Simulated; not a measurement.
## W on a Al site (surface) in a 2x2 cell of the 1x1 (0001) surface of corundum (cut with top plane Al)

Host crystal: corundum, with a band gap (PBE, scalar-relativistic without spin-orbit coupling).

The numbers are results of PBE (plane waves to 420 eV, PAW), not measurements.

Slab: 80 atoms, 6.7 Å thick at the start (thin: gaps and levels are the slab's own); k 3x3x1, smearing 0.01 eV, dipole-corrected; 16 atoms held, the rest relaxed; symmetry of the start imposed; spin-polarised, ending with 1.0 μB a cell, a low-spin state (higher spin states were not compared, and one may lie lower); orders that need a larger cell were not tried, no spin-orbit, no U. The slab shows no gap over 0.04 eV on its mesh: levels at the Fermi level are about half filled, and the imposed threefold symmetry rules out a distortion that could split them and lower the energy.

```yaml
formation energy against fcc Al, bcc W: 5.98 eV
change_of_the_step_from_the_bottom_to_the_top_vacuum_level_against_the_clean_slab: 0.70 eV
energy_released_by_relaxation: 2.75 eV
largest_move_of_a_host_atom: 0.50 Å
```
